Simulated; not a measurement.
Structure of molten Si$_{24}$O$_{18}$C$_{12}$N$_{12}$H$_{6}$ (periodic cell): The frame is taken from the liquid, at a set temperature of 3100 K (mean kinetic temperature of the stretch 3241 K), run with the CHGNet potential and a short-range wall. O and N atoms were pushed apart under 1.9 Å during the dynamics, to hinder bonds among them. The volume is set by the preparation, not predicted. It is a model cell: composition and starting density were chosen by hand, and all elements were melted together. Levels lie close to the Fermi energy in this frame, and no moments were tried. The stretch lasted under a few ps.

```yaml
crystal:
  lattice:
    - [9.81276, 0.00000, 0.00000]
    - [0.00000, 9.81276, 0.00000]
    - [0.00000, 0.00000, 9.81276]
  atoms:
    - { symbol: Si, position: [0.67268, 0.71671, 0.39272] }
    - { symbol: Si, position: [0.47579, 0.45561, 0.75545] }
    - { symbol: Si, position: [0.55772, 0.75487, 0.80598] }
    - { symbol: Si, position: [0.17305, 0.72378, 0.06998] }
    - { symbol: Si, position: [0.89181, 0.94931, 0.27401] }
    - { symbol: Si, position: [0.78832, 0.26117, 0.19267] }
    - { symbol: Si, position: [0.08018, 0.05877, 0.82636] }
    - { symbol: Si, position: [0.36873, 0.70139, 0.54782] }
    - { symbol: Si, position: [0.12113, 0.85538, 0.50610] }
    - { symbol: Si, position: [0.80083, 0.49999, 0.77713] }
    - { symbol: Si, position: [0.89581, 0.25410, 0.89962] }
    - { symbol: Si, position: [0.48868, 0.66506, 0.08887] }
    - { symbol: Si, position: [0.24427, 0.20503, 0.57681] }
    - { symbol: Si, position: [0.06057, 0.37328, 0.38359] }
    - { symbol: Si, position: [0.65564, 0.41271, 0.34442] }
    - { symbol: Si, position: [0.74193, 0.31901, 0.60733] }
    - { symbol: Si, position: [0.20064, 0.32364, 0.07192] }
    - { symbol: Si, position: [0.46675, 0.07067, 0.45431] }
    - { symbol: Si, position: [0.66383, 0.09272, 0.92466] }
    - { symbol: Si, position: [0.04420, 0.45046, 0.93809] }
    - { symbol: Si, position: [0.44432, 0.84541, 0.25724] }
    - { symbol: Si, position: [0.66941, 0.97382, 0.64834] }
    - { symbol: Si, position: [0.35350, 0.39131, 0.37682] }
    - { symbol: Si, position: [0.08317, 0.03084, 0.09479] }
    - { symbol: O, position: [0.47872, 0.03144, 0.30334] }
    - { symbol: O, position: [0.43586, 0.52807, 0.96656] }
    - { symbol: O, position: [0.66505, 0.18595, 0.10090] }
    - { symbol: O, position: [0.44772, 0.20860, 0.51165] }
    - { symbol: O, position: [0.25617, 0.04557, 0.12105] }
    - { symbol: O, position: [0.77885, 0.82077, 0.21745] }
    - { symbol: O, position: [0.74138, 0.32627, 0.43832] }
    - { symbol: O, position: [0.17284, 0.71625, 0.45350] }
    - { symbol: O, position: [0.33099, 0.90518, 0.82253] }
    - { symbol: O, position: [0.09089, 0.26297, 0.19073] }
    - { symbol: O, position: [0.57791, 0.01046, 0.77668] }
    - { symbol: O, position: [0.71169, 0.56563, 0.35325] }
    - { symbol: O, position: [0.40587, 0.53376, 0.62154] }
    - { symbol: O, position: [0.23138, 0.60713, 0.21893] }
    - { symbol: O, position: [0.51184, 0.37320, 0.30641] }
    - { symbol: O, position: [0.86714, 0.09493, 0.20968] }
    - { symbol: O, position: [0.62179, 0.02752, 0.47920] }
    - { symbol: O, position: [0.82846, 0.08495, 0.92876] }
    - { symbol: C, position: [0.29220, 0.15458, 0.06121] }
    - { symbol: C, position: [0.21659, 0.02020, 0.51802] }
    - { symbol: C, position: [0.04955, 0.87502, 0.88155] }
    - { symbol: C, position: [0.71275, 0.71285, 0.57139] }
    - { symbol: C, position: [0.43045, 0.63397, 0.85669] }
    - { symbol: C, position: [0.90207, 0.65193, 0.74856] }
    - { symbol: C, position: [0.21466, 0.93600, 0.84377] }
    - { symbol: C, position: [0.34148, 0.33185, 0.81708] }
    - { symbol: C, position: [0.79532, 0.63588, 0.65190] }
    - { symbol: C, position: [0.03968, 0.63058, 0.94436] }
    - { symbol: C, position: [0.96828, 0.73976, 0.85477] }
    - { symbol: C, position: [0.18739, 0.48515, 0.25323] }
    - { symbol: N, position: [0.64053, 0.81341, 0.66361] }
    - { symbol: N, position: [0.34905, 0.78587, 0.07374] }
    - { symbol: N, position: [0.23925, 0.27234, 0.73800] }
    - { symbol: N, position: [0.89398, 0.29639, 0.70560] }
    - { symbol: N, position: [0.98817, 0.97778, 0.43563] }
    - { symbol: N, position: [0.05595, 0.84263, 0.17998] }
    - { symbol: N, position: [0.58452, 0.39489, 0.64439] }
    - { symbol: N, position: [0.62436, 0.75317, 0.97693] }
    - { symbol: N, position: [0.50160, 0.71277, 0.39838] }
    - { symbol: N, position: [0.21439, 0.36127, 0.49659] }
    - { symbol: N, position: [0.31814, 0.96712, 0.45783] }
    - { symbol: N, position: [0.08307, 0.18430, 0.93809] }
    - { symbol: H, position: [0.72508, 0.83590, 0.04235] }
    - { symbol: H, position: [0.53620, 0.37221, 0.55275] }
    - { symbol: H, position: [0.96133, 0.77748, 0.13477] }
    - { symbol: H, position: [0.36189, 0.30479, 0.92537] }
    - { symbol: H, position: [0.02956, 0.08837, 0.42386] }
    - { symbol: H, position: [0.82296, 0.98059, 0.59986] }
```

Computed with PBE, scalar-relativistic without spin-orbit coupling (plane waves to 420 eV, PAW). Sampling: the zone centre alone; Fermi-Dirac width 0.1 eV; no spin polarisation. One k-point is coarse where levels lie close to the Fermi energy, as here: forces can move by some tenths of an eV/Å on a denser mesh.

**Question.** What static pressure (without the ions' kinetic part) does the frame have on this sampling and cutoff?

**Answer.** -0.4 kbar

**Question.** Which atoms bear the largest forces, and how large is the r.m.s. force component?

**Answer.** O25 (8.28 eV/Å along [-0.04, -0.39, -0.92]), O28 (7.58 eV/Å along [-0.54, 0.77, 0.35]), O31 (6.96 eV/Å along [0.37, -0.51, 0.77]), Si18 (6.61 eV/Å along [0.12, -0.95, -0.29]), Si15 (6.56 eV/Å along [0.53, 0.51, -0.68]), Si22 (6.40 eV/Å along [0.48, 0.43, -0.76]), N61 (6.04 eV/Å along [0.69, -0.57, -0.44]), N55 (5.52 eV/Å along [-0.04, -0.97, -0.24]). The r.m.s. component is 2.10 eV/Å.
